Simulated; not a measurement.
## Response to strain in Mg2Ge

The parent structure is Mg2Ge in the anti-fluorite structure (space group Fm-3m, No. 225; a = 6.367 Å).

Strains are applied to the cell and any free atomic positions relax.

Method: r2SCAN, no spin-orbit coupling.

| isotropic strain (%) | pressure (GPa) |
|---|---|
| -5.76 | 14.2 |
| -3.12 | 6.4 |
| -1.25 | ? |
| -0.76 | 1.3 |
| 0 | 0.0 |

Fit P = P₀ − Bδ + Cδ² with δ = (1 + ε)³ − 1 to the rows shown and predict the withheld row.

Least squares on the printed values gives P₀ = 0.0 GPa, B = 49.9 GPa, C = 227 GPa (largest residual 0.0 GPa); this predicts 2.2 GPa, and the run gives 2.3 GPa, in agreement.

Stability against distortions was not tested.
